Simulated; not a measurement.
Start from MoTe₂ (space group P6_3/mmc, No. 194; layered, stacked along the Cartesian z axis).

```yaml
crystal:
  lattice:
    - [3.43402, 0.00000, 0.00000]
    - [-1.71701, 2.97395, 0.00000]
    - [0.00000, 0.00000, 13.32941]
  atoms:
    - { symbol: Te, position: [0.66667, 0.33333, 0.38621] }
    - { symbol: Te, position: [0.33333, 0.66667, 0.88621] }
    - { symbol: Te, position: [0.33333, 0.66667, 0.61379] }
    - { symbol: Te, position: [0.66667, 0.33333, 0.11379] }
    - { symbol: Mo, position: [0.66667, 0.33333, 0.75000] }
    - { symbol: Mo, position: [0.33333, 0.66667, 0.25000] }
```

Cartesian axes are those of the cell as printed.

All numbers come from PBEsol-D3(BJ) (PAW; 420 eV plane waves; no spin-orbit coupling).

It is then changed as follows: tensor shear ε_xz = +1.33 % (engineering shear γ = 0.0266), atoms relaxed at fixed cell.

Task: Predict the stress tensor and what it implies for the stiffness.

Result: Stress of the strained cell less that of the base (GPa, compression positive):
```
   0.06    0.00   -1.20
   0.00    0.09    0.00
  -1.20    0.00    0.18
```

Then −Δσ/γ with γ = 2ε = 0.0266 gives secant stiffness values (nonlinear terms included at this strain): C55 ≈ 45 GPa.

Stability against distortions was not tested.
